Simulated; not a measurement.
**VO2, pressure series**

Base system: VO2 in the rutile structure (space group P4_2/mnm, No. 136; a = 4.5403 Å, c = 2.8303 Å; ferromagnetic).

Cell and atoms are relaxed at each pressure.

Computed with DFT with r2SCAN, PAW potentials and a 500 eV plane-wave cutoff, no spin-orbit coupling.

| pressure (GPa) | volume per atom (Å³/atom) |
|---|---|
| -2 | 9.806 |
| -1 | 9.765 |
| 0 | 9.724 |
| 3 | 9.609 |
| 7 | ? |
| 15 | 9.220 |
| 30 | 8.837 |
| 50 | 8.431 |
| 75 | 8.028 |

Task: Fit the third-order Birch–Murnaghan form P(V) = (3B₀/2)[(V₀/V)^(7/3) − (V₀/V)^(5/3)]·[1 + (3/4)(B₀′ − 4)((V₀/V)^(2/3) − 1)] (squares taken in P) to the rows shown and predict the withheld row.

Result: Least squares on the printed values gives V₀ = 9.724 Å³/atom, B₀ = 252 GPa, B₀′ = 4.6; this predicts 9.472 Å³/atom, and the run gives 9.468 Å³/atom, 0.004 lower.

The magnetic state is the one reached from the starting moments; the real material's order can differ, and small cells can't hold many antiferromagnetic ones. Load acts through the strain it causes; cell and atoms are relaxed under it. Stability against distortions was not tested. Competing high-pressure phases were not computed. No Hubbard U is applied, and correlation can decide whether such a compound is a metal.
